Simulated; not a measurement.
A structure of (Hf,Y)(O,F)O alloy cell Hf7YFO15 (polar orthorhombic (Pca2_1) start) off equilibrium:

```yaml
crystal:
  lattice:
    - [0.03084, 5.07085, 5.11416]
    - [-0.00779, -5.12360, 5.16661]
    - [5.30092, -5.07706, 0.03820]
  atoms:
    - { symbol: Hf, position: [0.28316, 0.95631, 0.04209] }
    - { symbol: Hf, position: [0.76803, 0.46188, 0.03961] }
    - { symbol: Hf, position: [0.22053, 0.53633, 0.96854] }
    - { symbol: Hf, position: [0.72073, 0.01842, 0.96328] }
    - { symbol: Hf, position: [0.73515, 0.00241, 0.46987] }
    - { symbol: Y, position: [0.23376, 0.50077, 0.47499] }
    - { symbol: Hf, position: [0.73584, 0.49365, 0.51864] }
    - { symbol: Hf, position: [0.25282, 0.98514, 0.53338] }
    - { symbol: O, position: [0.40626, 0.97510, 0.36105] }
    - { symbol: O, position: [0.89038, 0.46341, 0.36717] }
    - { symbol: O, position: [0.22855, 0.67131, 0.64976] }
    - { symbol: O, position: [0.71364, 0.16629, 0.62354] }
    - { symbol: O, position: [0.53186, 0.33652, 0.12649] }
    - { symbol: O, position: [0.04255, 0.86656, 0.12713] }
    - { symbol: F, position: [0.09882, 0.29142, 0.86084] }
    - { symbol: O, position: [0.60566, 0.79012, 0.86382] }
    - { symbol: O, position: [0.85252, 0.64065, 0.72336] }
    - { symbol: O, position: [0.34771, 0.12669, 0.74576] }
    - { symbol: O, position: [0.89929, 0.09210, 0.28273] }
    - { symbol: O, position: [0.39913, 0.60271, 0.24994] }
    - { symbol: O, position: [0.09970, 0.88530, 0.77460] }
    - { symbol: O, position: [0.62900, 0.36906, 0.78180] }
    - { symbol: O, position: [0.63459, 0.85970, 0.23370] }
    - { symbol: O, position: [0.12235, 0.36014, 0.21791] }
```

Method: PBE (plane waves to 420 eV, PAW). No spin–orbit coupling. Its k-point mesh 4×4×4, Fermi–Dirac width 0.01 eV.

Task: What forces act on the atoms (eV/Å, in the order given), and what is the pressure?

Result: 
```tsv
atom	Fx	Fy	Fz
Hf1	0.068	0.044	0.091
Hf2	-0.192	0.046	0.112
Hf3	-0.028	-0.065	-0.079
Hf4	0.170	0.025	-0.012
Hf5	0.082	0.056	-0.093
Y6	0.055	-0.119	-0.082
Hf7	-0.006	-0.115	0.042
Hf8	-0.028	-0.008	0.103
O9	0.003	-0.030	-0.064
O10	0.028	0.166	0.190
O11	-0.119	0.287	-0.205
O12	0.016	-0.054	0.038
O13	0.050	0.001	-0.092
O14	0.139	0.124	-0.018
F15	-0.094	-0.002	0.072
O16	-0.078	-0.045	0.020
O17	0.037	-0.131	0.013
O18	-0.123	-0.209	0.086
O19	-0.012	0.086	-0.072
O20	0.087	-0.063	-0.036
O21	-0.076	-0.014	0.007
O22	-0.082	-0.049	-0.019
O23	0.006	0.101	-0.049
O24	0.098	-0.030	0.045
```

Pressure: 2.48 GPa.
